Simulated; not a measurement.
# Mg on the Ga site in spinel ZnGa2O4

Computed with PBE, PAW (plane waves to 420 eV). Cell: 56 sites, 1×1×1; final energies on a 2×2×2 Γ-centred mesh. Site at the start: the Ga site. Energies of charged states are corrected for periodic images (point charge plus alignment at distant sites). Dielectric constants: PBE linear response of the host. Finite-size and sampling errors can reach tenths of an eV here.  Spin–orbit coupling is left out. Each state is the lowest found from its start.

| charge | moment (μB) | point group | largest move off a lattice site (Å) | image correction with alignment (eV) |
|---|---|---|---|---|
| +1* | not spin-polarised | – | 0.07 | – |
| 0* | quenched | – | 0.07 | – |
| −1 | not spin-polarised | D3d | 0.07 | 0.28 |

* At this level the carrier isn't localised at the defect: at charge +1 holes occupy the valence band; at charge 0 holes occupy the valence band. Such a state is shallow or no state of the defect, and this cell gives it no level.

Point groups are those of the whole cell at tolerances of 0.03 and 0.1 Å ("near" where only the looser one holds); none is given for unsettled states.

Starting moments that weren't kept: charge 0 began with 1 μB and ended with 0.0.

Flagged in the runs: a host whose relaxation on this sampling wasn't shown to rest.

All states together cost about 40 core-minutes (a rough figure).
